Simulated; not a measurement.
Take PbTiO3 (space group P4mm, No. 99) as the base.

```yaml
crystal:
  lattice:
    - [3.84262, 0.00000, 0.00000]
    - [0.00000, 3.84262, 0.00000]
    - [0.00000, 0.00000, 4.48585]
  atoms:
    - { symbol: Ti, position: [0.50000, 0.50000, 0.47505] }
    - { symbol: Pb, position: [0.00000, 0.00000, 0.02357] }
    - { symbol: O, position: [0.50000, 0.50000, 0.86318] }
    - { symbol: O, position: [0.50000, 0.00000, 0.37210] }
    - { symbol: O, position: [0.00000, 0.50000, 0.37210] }
```

Cartesian axes are those of the cell as printed.

All numbers come from r2SCAN, PAW, 500 eV (without spin-orbit coupling), earlier PAW set.

Strains are applied to the cell and any free atomic positions relax.

One change was made to it. Results:

```csv
quantity,base,after
gap character,"indirect, X → Z","indirect, X → Γ"
hole mass (principal values),"0.34, 0.60, 1.0 mₑ (at X)","0.56, 0.79, 1.3 mₑ (at X)"
"pressure (mean of the normal stresses, compression positive)",0.00 GPa,-10.22 GPa
band gap,2.16 eV,2.35 eV
energy relative to the base (free energy F),0 meV/atom,+84 meV/atom
```

Which change produced these results?
A. uniaxial strain ε_yy = −1.13 %
B. isotropic strain +5.26 %
C. isotropic strain −5.06 %

B, isotropic strain +5.26 %. The negative pressure shows a stretched cell, and the other two options compress it. For comparison, the energy relative to the base in other runs: uniaxial strain ε_yy = −1.13 % gives +1.2 meV/atom; isotropic strain +5.83 % gives +101 meV/atom; isotropic strain −5.06 % gives +128 meV/atom.

With Pb present, leaving out spin-orbit coupling can change the band edges. Masses are band curvatures over ±0.01 Å⁻¹ around the edge. No phonon test of stability was made. All final runs are without spin polarisation. k-point labels follow each cell's own Brillouin zone. In the base, the lowest empty band is almost level between Z and Γ, so its move to Γ is a small change in energy.
